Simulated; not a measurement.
Consider a (111) superlattice of 1 double layers of MgS and 5 of ZnSe (both in the zinc blende type; a double layer here is a cation plane and the anion plane one bond length away along the normal, so each S has one Mg and three Zn neighbours), in-plane lattice that of GaAs; the cell holds Mg1S1Zn5Se5 (MgS held in this type, which need not be the stable form).

Levels used, each named beside its values: PBE (plane waves to 420 eV, PAW); HSE06 (plane waves to 420 eV, PAW). Geometries and values that name no level are of the first. No spin–orbit coupling; PBE gaps are too small against experiment. Its k-point mesh 9×9×2, Fermi–Dirac width 0.01 eV. HSE06 ran on meshes of its own (6×6×1); its edges and gaps are taken over the mesh and over extra points off it, mostly where PBE has its edges.

Question: Predict its period and gap.

Answer: 
```
Item                                                                                   Result
----------------------------------------------------------------------  ---------------------
period                                                                                19.83 Å
in-plane lattice vector                                                               4.063 Å
strain of bulk MgS held on this lattice, in plane and along the normal  +0.84 %, then -0.65 %
PBE gap of the superlattice over the mesh and listed points off it                    1.21 eV
HSE06 gap of the superlattice over the mesh and listed points off it                  2.28 eV
```
